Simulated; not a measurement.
A working input for TmAu₂ (P1, 3 atoms in the cell) (DFT, LDA (PW92), plane waves, default PAW files made with PBE):

Input:
```yaml
crystal:
  lattice:
    - [-1.834650, 1.834650, 4.469825]
    - [1.834650, -1.834650, 4.469825]
    - [1.834650, 1.834650, -4.469825]
  atoms:
    - { symbol: Tm, position_ang: [-0.029655, -0.012131, -0.102484], spin: 2.0 }
    - { symbol: Au, position_ang: [0.005779, 0.031978, 5.934560] }
    - { symbol: Au, position_ang: [0.023874, -0.019845, 3.107570] }
basis:
  ecutwfc: 420.0
kpoints:
  mp_grid: { grid: [6, 6, 8], shift: [0.5, 0.5, 0.5] }
hamiltonian:
  xc: lda
  pseudopotentials: { kind: paw }
magnetization:
  spin_polarized: true
scf:
  occupations: { method: fermi_dirac, width: 0.05 }
output:
  forces: true
  eigenvalues: true
  stress: true
```

The run converged, with 45 iterations in all over 2 SCF loops: free energy E − TS (on the zero of these files) -38414.3371 eV; Fermi level (on the code's own zero) 17.48 eV; pressure -1.64 GPa; largest force (vector length) 1.096 eV/Å; size of the cell's spin moment 1.41 μB. Each of these slips is then made, one at a time:

(1)
```diff
+    - { symbol: Tm, position_ang: [-0.021023, -0.057962, -0.120511], spin: 2.0 }
```

(2)
```diff
-    - { symbol: Tm, position_ang: [-0.029655, -0.012131, -0.102484], spin: 2.0 }
-    - { symbol: Au, position_ang: [0.005779, 0.031978, 5.934560] }
-    - { symbol: Au, position_ang: [0.023874, -0.019845, 3.107570] }
+    - { symbol: Tm, position: [-0.029655, -0.012131, -0.102484], spin: 2.0 }
+    - { symbol: Au, position: [0.005779, 0.031978, 5.934560] }
+    - { symbol: Au, position: [0.023874, -0.019845, 3.107570] }
```

(3)
```diff
-    - { symbol: Tm, position_ang: [-0.029655, -0.012131, -0.102484], spin: 2.0 }
+    - { symbol: Tm, position_ang: [-0.029655, -0.012131, -0.102484] }
-magnetization:
-  spin_polarized: true
```

Problem. Predict the outcome of each change.

Solution. 
(1) One atom entered twice. The run ended without a result after 40 iterations.
```
refused after 40 iterations: one_centre_occupation = 2.01e0 (threshold 2.00e0); read on the Tm atom at site 0 (counted from 0), in its partial waves of l = 2. The loop had accepted its state. The figure is how many electrons the atom's PAW partial-wave expansion lays in one spin orbital inside its sphere. Of a state that the partial waves describe, [...]
```

(2) Fractional and Cartesian coordinates mixed up. The run ended without a result after 33 iterations.
```
refused after 33 iterations: one_centre_occupation = 3.45e0 (threshold 2.00e0); read on the Au atom at site 1 (counted from 0), in its partial waves of l = 1. The loop had accepted its state. The figure is how many electrons the atom's PAW partial-wave expansion lays in one spin orbital inside its sphere. Of a state that the partial waves describe, [...]
```

(3) No spin polarisation for a cell with magnetic atoms. The run converged in 18 iterations without an error; against the sound input the free energy rises by 85.7 meV/atom, the pressure goes from -1.64 to -1.38 GPa, the largest force hardly changes (1.096 to 1.102 eV/Å) and the net moment of 0.47 μB/atom is absent without spin.

The starting cell comes from a database of computed structures (which also holds hypothetical and non-ambient phases and stackings), without a prior relaxation at this level. Its atoms were displaced at random from the sites of space group no. 139. With one magnetic atom in the cell only a parallel order is possible. With U or open f shells several self-consistent states can exist. The f electrons are in the valence without U or exact exchange, which can misplace them near the Fermi level. Spin-orbit terms, which matter for f shells, are left out. In the base run, forces exceed 1 eV/Å. The program's pressure includes its estimate of the finite-basis (Pulay) stress.

Left out of this page: 4 runs of the series with a known weakness of the program.
